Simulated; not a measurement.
```
CELL_PARAMETERS angstrom
      0.00000     5.63277     5.63277
      5.63277     0.00000     5.63277
      5.63277     5.63277     0.00000
ATOMIC_POSITIONS crystal
  Ga 0.99993 0.99993 0.00007
  B  0.00000 0.00000 0.50000
  Ga 0.99993 0.50007 0.00007
  Ga 0.99993 0.50007 0.49993
  Ga 0.50007 0.99993 0.00007
  Ga 0.50007 0.99993 0.49993
  Ga 0.50000 0.50000 0.00000
  Ga 0.50007 0.50007 0.49993
  As 0.11392 0.11392 0.15825
  As 0.11392 0.11392 0.61392
  As 0.12527 0.62491 0.12491
  As 0.11392 0.65825 0.61392
  As 0.62491 0.12527 0.12491
  As 0.65825 0.11392 0.61392
  As 0.62491 0.62491 0.12491
  As 0.62491 0.62491 0.62527
```

The mixing enthalpy is taken against the end members in the zinc blende type, relaxed in the same cell and mesh.

Methods: PBE (plane waves to 420 eV, PAW); HSE06 (plane waves to 420 eV, PAW). Geometries and values that name no level are of the first. Spin–orbit coupling is left out; PBE gaps are too small against experiment. Its k-point mesh 4×4×4, Fermi–Dirac width 0.01 eV. HSE06 ran on meshes of its own (3×3×3); its edges and gaps are taken over the mesh and over extra points off it, mostly where PBE has its edges.

**Question.** Give the composition and order of this alloy cell, and its volume, bond lengths, mixing enthalpy and gap.

**Answer.** A 16-atom cell of (Ga,B)As started in the zinc blende structure, site fractions Ga 0.875, B 0.125, short-range order -0.14 among the nearest mixed sites of the first mixed sublattice (0 is random, a negative value favours unlike neighbours), space group F-43m at the end, an ordered arrangement that its symmetry holds.
volume per atom: 22.34 Å³
As–Ga bonds (within 1.22 times the sum of covalent radii): 2.473 Å on average, from 2.437 to 2.520 (28)
As–B bonds (within 1.22 times the sum of covalent radii): 2.223 Å on average, from 2.223 to 2.223 (4)
mixing enthalpy per site of the mixed sublattice: 152 meV
departure of the mean lattice parameter from Vegard's line: under 0.15 %, inside the noise of the relaxations
PBE gap over the mesh and listed points off it: 0.12 eV
HSE06 gap (3×3×3 mesh): 0.84 eV
